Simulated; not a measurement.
Cell and atoms of amorphous gallium oxide (Ga₂₄O₃₅): The frame is taken from the quench, at a set temperature of 300 K (mean kinetic temperature of the stretch 289 K), run with the CHGNet potential and a short-range wall. O atoms were pushed apart under 1.9 Å during the dynamics, to hinder bonds among them. The volume is set by the preparation, not predicted. It is a model cell: composition and starting density were chosen by hand, and all elements were melted together. Formal charges leave 2 electrons over. The stretch lasted under a few ps.

```yaml
crystal:
  lattice:
    - [9.21649, 0.00000, 0.00000]
    - [0.00000, 9.21649, 0.00000]
    - [0.00000, 0.00000, 9.21649]
  atoms:
    - { symbol: Ga, position: [0.73574, 0.89891, 0.90811] }
    - { symbol: Ga, position: [0.88931, 0.32960, 0.19224] }
    - { symbol: Ga, position: [0.99373, 0.96515, 0.67705] }
    - { symbol: Ga, position: [0.99925, 0.05053, 0.02719] }
    - { symbol: Ga, position: [0.47843, 0.17258, 0.54314] }
    - { symbol: Ga, position: [0.33503, 0.05272, 0.13301] }
    - { symbol: Ga, position: [0.23177, 0.15487, 0.79030] }
    - { symbol: Ga, position: [0.16462, 0.75636, 0.96382] }
    - { symbol: Ga, position: [0.50428, 0.65432, 0.84225] }
    - { symbol: Ga, position: [0.85197, 0.66651, 0.04898] }
    - { symbol: Ga, position: [0.31536, 0.85147, 0.66334] }
    - { symbol: Ga, position: [0.29670, 0.47975, 0.61729] }
    - { symbol: Ga, position: [0.23216, 0.28742, 0.32702] }
    - { symbol: Ga, position: [0.67090, 0.07734, 0.24807] }
    - { symbol: Ga, position: [0.65326, 0.88252, 0.56898] }
    - { symbol: Ga, position: [0.72022, 0.59018, 0.36797] }
    - { symbol: Ga, position: [0.02672, 0.03032, 0.37124] }
    - { symbol: Ga, position: [0.67974, 0.41938, 0.68792] }
    - { symbol: Ga, position: [0.41539, 0.73263, 0.19007] }
    - { symbol: Ga, position: [0.15797, 0.68793, 0.43678] }
    - { symbol: Ga, position: [0.56878, 0.17921, 0.89184] }
    - { symbol: Ga, position: [0.55122, 0.38397, 0.15830] }
    - { symbol: Ga, position: [0.02835, 0.40294, 0.87147] }
    - { symbol: Ga, position: [0.96681, 0.35863, 0.53986] }
    - { symbol: O, position: [0.52097, 0.83129, 0.71196] }
    - { symbol: O, position: [0.91079, 0.85639, 0.00544] }
    - { symbol: O, position: [0.09719, 0.53530, 0.55803] }
    - { symbol: O, position: [0.21456, 0.08344, 0.31705] }
    - { symbol: O, position: [0.33601, 0.68957, 0.54496] }
    - { symbol: O, position: [0.60506, 0.21970, 0.69567] }
    - { symbol: O, position: [0.34591, 0.33478, 0.48739] }
    - { symbol: O, position: [0.77654, 0.44544, 0.50221] }
    - { symbol: O, position: [0.03454, 0.34644, 0.33682] }
    - { symbol: O, position: [0.49294, 0.93156, 0.19165] }
    - { symbol: O, position: [0.04930, 0.85175, 0.49353] }
    - { symbol: O, position: [0.88575, 0.37552, 0.73907] }
    - { symbol: O, position: [0.70540, 0.77559, 0.40526] }
    - { symbol: O, position: [0.04456, 0.10620, 0.82809] }
    - { symbol: O, position: [0.82505, 0.53098, 0.20251] }
    - { symbol: O, position: [0.69838, 0.27282, 0.24397] }
    - { symbol: O, position: [0.37438, 0.70806, 0.98162] }
    - { symbol: O, position: [0.90156, 0.06734, 0.22312] }
    - { symbol: O, position: [0.50087, 0.52112, 0.68966] }
    - { symbol: O, position: [0.17264, 0.93957, 0.07651] }
    - { symbol: O, position: [0.38311, 0.26570, 0.19328] }
    - { symbol: O, position: [0.23367, 0.68157, 0.25911] }
    - { symbol: O, position: [0.80116, 0.91618, 0.71442] }
    - { symbol: O, position: [0.20108, 0.35912, 0.76806] }
    - { symbol: O, position: [0.54512, 0.56991, 0.23820] }
    - { symbol: O, position: [0.32873, 0.04954, 0.63787] }
    - { symbol: O, position: [0.68433, 0.06351, 0.99771] }
    - { symbol: O, position: [0.99774, 0.13281, 0.54159] }
    - { symbol: O, position: [0.58878, 0.37044, 0.95438] }
    - { symbol: O, position: [0.61623, 0.05410, 0.45214] }
    - { symbol: O, position: [0.13748, 0.83635, 0.77283] }
    - { symbol: O, position: [0.38490, 0.10288, 0.92467] }
    - { symbol: O, position: [0.69588, 0.69658, 0.92139] }
    - { symbol: O, position: [0.03745, 0.58322, 0.98269] }
    - { symbol: O, position: [0.01330, 0.27705, 0.04051] }
```

Method: PBE, scalar-relativistic without spin-orbit coupling (plane waves to 420 eV, PAW). Sampling: the zone centre alone; Fermi-Dirac width 0.02 eV; no spin polarisation.

What static pressure (without the ions' kinetic part) does the frame have on this sampling and cutoff?

-1.29 GPa

What forces act on the atoms?


```json
[
 {"atom": "Ga1", "Fx": "-0.05", "Fy": "-0.85", "Fz": "-1.35"},
 {"atom": "Ga2", "Fx": "0.97", "Fy": "0.22", "Fz": "0.18"},
 {"atom": "Ga3", "Fx": "0.23", "Fy": "0.04", "Fz": "-0.67"},
 {"atom": "Ga4", "Fx": "0.55", "Fy": "0.34", "Fz": "0.67"},
 {"atom": "Ga5", "Fx": "-0.90", "Fy": "-0.26", "Fz": "0.25"},
 {"atom": "Ga6", "Fx": "0.18", "Fy": "0.32", "Fz": "0.18"},
 {"atom": "Ga7", "Fx": "1.52", "Fy": "0.13", "Fz": "0.28"},
 {"atom": "Ga8", "Fx": "-0.29", "Fy": "0.29", "Fz": "0.28"},
 {"atom": "Ga9", "Fx": "1.46", "Fy": "0.24", "Fz": "-0.33"},
 {"atom": "Ga10", "Fx": "1.10", "Fy": "-1.65", "Fz": "0.31"},
 {"atom": "Ga11", "Fx": "0.13", "Fy": "-0.32", "Fz": "0.01"},
 {"atom": "Ga12", "Fx": "-0.35", "Fy": "1.08", "Fz": "0.50"},
 {"atom": "Ga13", "Fx": "-0.53", "Fy": "-0.35", "Fz": "-0.46"},
 {"atom": "Ga14", "Fx": "0.08", "Fy": "-2.51", "Fz": "-0.21"},
 {"atom": "Ga15", "Fx": "1.00", "Fy": "-0.38", "Fz": "-0.92"},
 {"atom": "Ga16", "Fx": "-0.61", "Fy": "-0.99", "Fz": "-0.30"},
 {"atom": "Ga17", "Fx": "1.17", "Fy": "-1.07", "Fz": "1.03"},
 {"atom": "Ga18", "Fx": "0.83", "Fy": "-1.12", "Fz": "0.12"},
 {"atom": "Ga19", "Fx": "0.46", "Fy": "-0.40", "Fz": "0.67"},
 {"atom": "Ga20", "Fx": "-0.42", "Fy": "0.44", "Fz": "0.48"},
 {"atom": "Ga21", "Fx": "-0.96", "Fy": "1.59", "Fz": "-0.27"},
 {"atom": "Ga22", "Fx": "-1.02", "Fy": "0.43", "Fz": "-1.41"},
 {"atom": "Ga23", "Fx": "0.42", "Fy": "0.16", "Fz": "1.33"},
 {"atom": "Ga24", "Fx": "0.11", "Fy": "0.17", "Fz": "0.01"},
 {"atom": "O25", "Fx": "-0.53", "Fy": "-0.14", "Fz": "1.17"},
 {"atom": "O26", "Fx": "0.09", "Fy": "0.33", "Fz": "0.13"},
 {"atom": "O27", "Fx": "0.22", "Fy": "-1.20", "Fz": "0.01"},
 {"atom": "O28", "Fx": "0.38", "Fy": "0.33", "Fz": "-0.34"},
 {"atom": "O29", "Fx": "-0.78", "Fy": "-0.04", "Fz": "0.13"},
 {"atom": "O30", "Fx": "-0.08", "Fy": "0.65", "Fz": "-0.25"},
 {"atom": "O31", "Fx": "1.17", "Fy": "-1.00", "Fz": "0.19"},
 {"atom": "O32", "Fx": "-0.99", "Fy": "0.35", "Fz": "-0.13"},
 {"atom": "O33", "Fx": "0.40", "Fy": "-0.02", "Fz": "0.54"},
 {"atom": "O34", "Fx": "-0.18", "Fy": "-0.02", "Fz": "0.00"},
 {"atom": "O35", "Fx": "-0.34", "Fy": "1.23", "Fz": "-0.78"},
 {"atom": "O36", "Fx": "-0.92", "Fy": "0.22", "Fz": "-0.34"},
 {"atom": "O37", "Fx": "-0.02", "Fy": "1.27", "Fz": "0.99"},
 {"atom": "O38", "Fx": "-0.78", "Fy": "-0.91", "Fz": "0.33"},
 {"atom": "O39", "Fx": "0.74", "Fy": "0.68", "Fz": "-0.89"},
 {"atom": "O40", "Fx": "0.05", "Fy": "0.57", "Fz": "-0.04"},
 {"atom": "O41", "Fx": "-1.00", "Fy": "-0.05", "Fz": "0.13"},
 {"atom": "O42", "Fx": "-1.35", "Fy": "0.08", "Fz": "-0.64"},
 {"atom": "O43", "Fx": "0.28", "Fy": "-0.27", "Fz": "0.68"},
 {"atom": "O44", "Fx": "-0.39", "Fy": "-0.32", "Fz": "-0.73"},
 {"atom": "O45", "Fx": "0.34", "Fy": "-0.02", "Fz": "-0.51"},
 {"atom": "O46", "Fx": "0.23", "Fy": "0.09", "Fz": "-1.40"},
 {"atom": "O47", "Fx": "-0.33", "Fy": "0.12", "Fz": "-0.42"},
 {"atom": "O48", "Fx": "0.67", "Fy": "-0.16", "Fz": "0.13"},
 {"atom": "O49", "Fx": "-0.34", "Fy": "0.29", "Fz": "0.30"},
 {"atom": "O50", "Fx": "-0.03", "Fy": "1.41", "Fz": "-0.55"},
 {"atom": "O51", "Fx": "0.81", "Fy": "-0.13", "Fz": "1.06"},
 {"atom": "O52", "Fx": "-0.55", "Fy": "0.76", "Fz": "0.48"},
 {"atom": "O53", "Fx": "0.03", "Fy": "0.39", "Fz": "0.82"},
 {"atom": "O54", "Fx": "-0.34", "Fy": "0.05", "Fz": "-0.16"},
 {"atom": "O55", "Fx": "1.30", "Fy": "-0.59", "Fz": "0.13"},
 {"atom": "O56", "Fx": "-1.11", "Fy": "0.18", "Fz": "0.23"},
 {"atom": "O57", "Fx": "-0.90", "Fy": "-0.14", "Fz": "-0.03"},
 {"atom": "O58", "Fx": "-0.11", "Fy": "0.59", "Fz": "-0.61"},
 {"atom": "O59", "Fx": "-0.68", "Fy": "-0.18", "Fz": "-0.04"}
]
```
(forces in eV/Å)
